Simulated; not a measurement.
The reference is ZnCu2SnSe4 (space group I-4, No. 82; a = 5.764 Å, c = 11.526 Å).

Level of theory: PBE, no spin-orbit coupling.

For the base:

The valley order comes out as Γ 0.03 eV; X (0, 0, 1/2) 0.13 eV; M (1/2, 1/2, 1/2) 0.84 eV and the lattice parameter a comes out as 5.764 Å.

One thing is altered: a hydrostatic pressure of 15 GPa.

Task: Predict the new valley order, valence-band top at Γ and lattice parameter a.

Result: The valley order (the lowest conduction-band minima on the path, energy above the VBM, named in the base's zone) goes from Γ 0.03 eV; X (0, 0, 1/2) 0.13 eV; M (1/2, 1/2, 1/2) 0.84 eV to Γ 0.09 eV; X (0, 0, 1/2) 0.34 eV; M (1/2, 1/2, 1/2) 0.94 eV; the valence-band top at Γ (three highest levels, from the VBM) comes out as 0.00, -0.01, -0.01 eV; the lattice parameter a drops by 0.326 Å, from 5.764 Å to 5.438 Å.

The levels and masses belong to the bands next to the band gap. Load acts through the strain it causes; cell and atoms are relaxed under it. Stability against distortions was not tested. No other phases were tried under pressure. The final runs are not spin-polarised.
